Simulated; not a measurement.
The parent structure is CdTe in the rock salt structure (space group Fm-3m, No. 225; a = 6.1267 Å; relaxed with 0.1 eV smearing). Axes: x, y, z lie along the cube axes.

Calculations: PBE (plane waves to 420 eV, PAW, spin-orbit coupling left out).

The change: uniaxial strain ε_zz = −4.66 %, all other strain components held at zero; the atoms relax in the strained cell.

**Question.** Predict the stress tensor and what it implies for the stiffness.

**Answer.** Stress of the strained cell less that of the base (GPa, compression positive):
```
    1.5     0.0     0.0
    0.0     1.5     0.0
    0.0     0.0     5.3
```

Then −Δσ_ii/ε with ε = -0.0466 gives secant stiffness values (nonlinear terms included at this strain): C33 ≈ 114 GPa, C13 ≈ 32 GPa and C23 ≈ 32 GPa.

As a check, the harmonic strain energy −½ V₀ Δσ:ε is 22 meV/atom; the computed energy rise is 20 meV/atom.

Stability against distortions was not tested. The final runs are not spin-polarised. This is not the structure that CdTe has at room temperature and ambient pressure.

The program is a first-principles code.
